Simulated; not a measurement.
Base system: BAs in the zinc blende structure (space group F-43m, No. 216).

```cif
data_AsB
_chemical_formula_sum 'As1 B1'
_space_group_name_H-M_alt 'P 1'
_space_group_IT_number 1
_cell_length_a 3.40072
_cell_length_b 3.40072
_cell_length_c 3.40072
_cell_angle_alpha 60.000
_cell_angle_beta 60.000
_cell_angle_gamma 60.000
loop_
_space_group_symop_operation_xyz
  'x, y, z'
loop_
_atom_site_label
_atom_site_type_symbol
_atom_site_fract_x
_atom_site_fract_y
_atom_site_fract_z
_atom_site_occupancy
As1 As 0.75000 0.75000 0.75000 1
B1 B 0.00000 0.00000 0.00000 1
```

The other end (x = 1) is BP in the zinc blende structure (space group F-43m, No. 216): 11.76 Å³/atom, gap 1.25 eV.

Level of theory: plane-wave PAW DFT at the PBE level (unnamed code 420 eV), no SOC.

Base values:

Volume per atom: 13.90 Å³

Perturbation: P replaces 25.0 % of the As, ordered in a cell of 8 atoms (starting symmetry Cm) and fully relaxed.

Starting cell:

```
B4As3P
1.0
    0.00000    -2.37339    -2.37339
   -2.37339    -2.37339     4.74678
   -4.74678     2.37339    -2.37339
P As B
1 3 4
Direct
  0.31250   0.62500   0.43750
  0.81250   0.62500   0.93750
  0.06250   0.12500   0.68750
  0.56250   0.12500   0.18750
  0.00000   0.00000   0.00000
  0.50000   0.00000   0.50000
  0.75000   0.50000   0.25000
  0.25000   0.50000   0.75000
```

Task: Estimate the effect on the gap character.

Result: The gap character (in this cell's own zone, which can be folded) is indirect: the valence-band maximum is at Γ and the conduction-band minimum away from it, as sampled on a 10 × 10 × 6 k-mesh.

Task: What happens to the volume per atom?

Result: The volume per atom decreases by 0.567 Å³ to 13.34 Å³.

Task: What happens to the mean first-shell distances?

Result: The mean first-shell distances is As–B 2.074 Å (end compound 2.083 Å), P–B 1.996 Å (end compound 1.970 Å).

These are small ordered cells, not random alloys; other orderings at the same x differ. Whether these cells are dynamically stable was not tested. k-point labels follow each cell's own Brillouin zone.
